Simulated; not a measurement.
HfO2, response to strain

Consider HfO2 in the fluorite structure (space group Fm-3m, No. 225; a = 5.0976 Å). Axes: x, y, z lie along the cube axes.

Strains are applied to the cell and any free atomic positions relax; under biaxial strain the out-of-plane vector relaxes too.

Calculations: PBE, spin-orbit coupling left out.

Notes on the quantities. energy relative to the base: free energy F; in-plane stress: mean in-plane stress (compression positive).

```json
[
 {"variant": "base", "energy relative to the base": "0 meV/atom", "band gap": "3.75 eV", "ratio −ε⊥/ε∥": "–", "electron mass": "1.2 mₑ along k, 0.74 mₑ across (at X)", "in-plane stress": "–"},
 {"variant": "biaxial strain −2.50 %, plane normal [001], relaxed out of plane", "energy relative to the base": "+27 meV/atom", "band gap": "3.54 eV", "ratio −ε⊥/ε∥": "0.38", "electron mass": "0.39 mₑ out of plane, 1.1 mₑ in plane (at Γ)", "in-plane stress": "+16.6 GPa"},
 {"variant": "biaxial strain −2.00 %, plane normal [001], relaxed out of plane", "energy relative to the base": "+17 meV/atom", "band gap": "3.62 eV", "ratio −ε⊥/ε∥": "0.38", "electron mass": "0.41 mₑ out of plane, 1.1 mₑ in plane (at Γ)", "in-plane stress": "+13.0 GPa"},
 {"variant": "biaxial strain −1.50 %, plane normal [001], relaxed out of plane", "energy relative to the base": "+9.7 meV/atom", "band gap": "3.69 eV", "ratio −ε⊥/ε∥": "0.37", "electron mass": "0.43 mₑ out of plane, 1.1 mₑ in plane (at Γ)", "in-plane stress": "+9.6 GPa"},
 {"variant": "biaxial strain −1.00 %, plane normal [001], relaxed out of plane", "energy relative to the base": "+4.3 meV/atom", "band gap": "3.73 eV", "ratio −ε⊥/ε∥": "0.36", "electron mass": "1.2 mₑ along k, 0.74 mₑ across (at X)", "in-plane stress": "+6.3 GPa"},
 {"variant": "biaxial strain −0.50 %, plane normal [001], relaxed out of plane", "energy relative to the base": "+1.1 meV/atom", "band gap": "3.74 eV", "ratio −ε⊥/ε∥": "–", "electron mass": "1.2 mₑ along k, 0.74 mₑ across (at X)", "in-plane stress": "+3.1 GPa"},
 {"variant": "biaxial strain +0.50 %, plane normal [001], relaxed out of plane", "energy relative to the base": "[?]", "band gap": "[?]", "ratio −ε⊥/ε∥": "–", "electron mass": "[?]", "in-plane stress": "[?]"},
 {"variant": "biaxial strain +1.00 %, plane normal [001], relaxed out of plane", "energy relative to the base": "+4.1 meV/atom", "band gap": "3.61 eV", "ratio −ε⊥/ε∥": "0.34", "electron mass": "1.3 mₑ along k, 0.74 mₑ across (at X)", "in-plane stress": "-5.9 GPa"},
 {"variant": "biaxial strain +2.50 %, plane normal [001], relaxed out of plane", "energy relative to the base": "+25 meV/atom", "band gap": "3.36 eV", "ratio −ε⊥/ε∥": "0.32", "electron mass": "1.8 mₑ out of plane, 0.62 mₑ in plane (at Γ)", "in-plane stress": "-13.9 GPa"},
 {"variant": "biaxial strain +3.00 %, plane normal [001], relaxed out of plane", "energy relative to the base": "+36 meV/atom", "band gap": "3.27 eV", "ratio −ε⊥/ε∥": "0.31", "electron mass": "1.8 mₑ out of plane, 0.62 mₑ in plane (at Γ)", "in-plane stress": "-16.4 GPa"}
]
```

Complete the table.


- biaxial strain +0.50 %, plane normal [001], relaxed out of plane, energy relative to the base: +1.0 meV/atom
- biaxial strain +0.50 %, plane normal [001], relaxed out of plane, band gap: 3.68 eV
- biaxial strain +0.50 %, plane normal [001], relaxed out of plane, electron mass: 1.2 mₑ along k, 0.75 mₑ across (at X)
- biaxial strain +0.50 %, plane normal [001], relaxed out of plane, in-plane stress: -3.0 GPa

With Hf present, leaving out spin-orbit coupling can change the band edges. Masses are band curvatures over ±0.01 Å⁻¹ around the edge. Along k means along the line from Γ to the band edge. Stability against distortions was not tested. This is not the structure that HfO2 has at room temperature and ambient pressure.
